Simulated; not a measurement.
The reference is GaN in the zinc blende structure (space group F-43m, No. 216; a = 4.549 Å). Axes: x, y, z lie along the cube axes.

Computed with DFT with PBE, PAW potentials and a 420 eV plane-wave cutoff, spin-orbit coupling left out.

Before the change:

```
Property                             Value
---------------------  -------------------
Electron mass               0.14 mₑ (at Γ)
Band gap                           1.54 eV
Valence-band top at Γ  0.00, 0.00, 0.00 eV
Gap character                  direct at Γ
```

The change: uniaxial strain ε_zz = +1.50 %, all other strain components held at zero, atoms relaxed at fixed cell.

**Question.** What does the calculation give for the electron mass, band gap, valence-band top at Γ, gap character and energy relative to the base after the change?

**Answer.** The electron mass goes from 0.14 mₑ (at Γ) to 0.13 mₑ (at Γ); the band gap shrinks by 0.12 eV to 1.42 eV; the valence-band top at Γ (three highest levels, from the VBM) goes from 0.00, 0.00, 0.00 eV to 0.00, 0.00, -0.07 eV; the gap character is still direct at Γ; the energy increases by 2.1 meV/atom.

Effective masses come from finite differences of ±0.01 Å⁻¹. No phonon test of stability was made. This is not the structure that GaN has at room temperature and ambient pressure. k-point labels follow each cell's own Brillouin zone.
